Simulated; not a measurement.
The parent structure is ZrO2 (space group P4_2/nmc, No. 137; a = 3.584 Å, c = 5.177 Å).

Now apply this change: cell and atoms relaxed at a pressure of 9 GPa.

Levels (PAW): PBEsol (420 eV, spin-orbit coupling left out); r2SCAN (500 eV, no spin-orbit coupling); HSE06 (420 eV, no spin-orbit coupling).

One geometry, relaxed with PBEsol, under each level:

```json
[
 {"level": "PBEsol", "band gap": "3.97 eV", "lowest conduction level above the VBM at special points": "Γ 3.97 eV; X 4.43 eV; R 4.60 eV; Z 4.61 eV", "pressure": "8.99 GPa"},
 {"level": "r2SCAN", "band gap": "4.60 eV", "lowest conduction level above the VBM at special points": "Γ 4.60 eV; X 5.02 eV; R 5.18 eV; Z 5.23 eV", "pressure": "13.35 GPa"},
 {"level": "HSE06", "band gap": "5.70 eV", "lowest conduction level above the VBM at special points": "Γ 5.70 eV; X 6.16 eV; R 6.35 eV", "pressure": "–"}
]
```

Single points use the geometry relaxed with PBEsol. Their cutoffs differ, which shifts pressures a little. The hybrid gap comes from the SCF mesh plus the semilocal run's edge points and a few special points and is an upper bound. Load acts through the strain it causes; cell and atoms are relaxed under it. No phonon test of stability was made. Competing high-pressure phases were not computed. This is not the structure that ZrO2 has at room temperature and ambient pressure.
